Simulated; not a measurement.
Take Eu in the bcc (W type) structure (space group Im-3m, No. 229; a = 4.381 Å; ferromagnetic) as the base. Axes: x, y, z lie along the cube axes.

Calculations: plane-wave PAW DFT at the PBE level (unnamed code 420 eV), no SOC, earlier PAW set.

Before the change:

```
Item                         Value
-------------------  -------------
Largest site moment        7.01 μB
Magnetic state       ferromagnetic
Band gap                      zero
```

It is then changed as follows: a free-standing slab of 1 layer (1 atom, 1 a layer) is cut normal to [110], with 15 Å of vacuum and the in-plane cell held at bulk; forces were under the threshold from the start, so the atoms kept their bulk positions.

Task: Predict the new largest site moment, magnetic state and band gap.

Result: The largest site moment grows by 0.13 μB, from 7.01 μB to 7.14 μB; the magnetic state is still ferromagnetic; the band gap stays zero.

Other magnetic orders, which the real material may have, were not ruled out. The state of the 4f shell was not checked for lower solutions. Stability against distortions was not tested.
